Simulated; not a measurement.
# Pairs of forms: r2SCAN from PBE

Each row is the energy of the first form less that of the second, per atom. Values in meV/atom. Rows that turn metallic or change their spin order or moment between the two levels are left out.

All numbers come from an electronic-structure code, plane waves with PAW, the program's default PAW set, cutoff 420 eV, 500 eV for r2SCAN. The structures are at rest with PBE; other levels are single points on them. Neutral cells; Fermi-Dirac smearing of at most 0.10 eV in the solids, energies taken to zero width. The lattices are those relaxed with PBE, so at other levels the solids can be strained, which adds to the spread. A dispersion term (D3(BJ), or D4 for r2SCAN) was computed beside these levels and is taken off wherever the name lacks it. No zero-point or thermal terms. Spin-orbit coupling is left out. The d electrons get no Hubbard U. † marks rows with a model cell or a structure that isn't matched here to a measured phase.
- No phonons were computed, so the higher form may be unstable once its symmetry is let go (row 1; row 2; row 4; row 6; row 8).
- A relaxation starts from a structure prepared with the learned potential CHGNet (row 4).
- A relaxation runs on a coarser mesh than the energies (row 4).

```csv
system,spin state with PBE,PBE,r2SCAN
1. Hf (diamond) less Hf (hcp) †,solids without spin,2691,2986
2. Ir (diamond) less Ir (fcc) †,solids without spin,1012,1013
3. K2TiOF4 (P4mm) less K2TiOF4 (P4/mmm) †,solids without spin,-5,-2
4. SiC (Fm-3c) less SiC (Pm-3n) †,solids without spin,152,170
5. B2CO (chalcopyrite) less B2CO (P-4m2) †,solids without spin,-10,-9
6. Sc (diamond) less Sc (hcp) †,solids without spin,1997,___
7. CuF (P6₃/mmc) less CuF (wurtzite) †,solids without spin,109,150
8. Os (diamond) less Os (hcp) †,solids without spin,1295,1283
```

**Question.** Use a least-squares line through the complete rows, the r2SCAN value on the PBE value, to estimate the missing value. Take the line through the origin.

**Answer.** With x = the PBE value and y = the r2SCAN value, the seven complete rows give Σx = 5244, Σy = 5591, Σx² = 9977760, Σxy = 10764257. A row's sign hangs on the direction in which it is written, so the line goes through the origin, with slope b = Σxy/Σx² = 1.079. The fitted rows themselves scatter about the line by 62 meV/atom (root mean square; median size 32), most for row 8 (-114). For row 6, x = 1997 gives y = (1.079) × (1997) = 2155 meV/atom. The run itself gives 2186 meV/atom, so the line misses by 31 meV/atom.
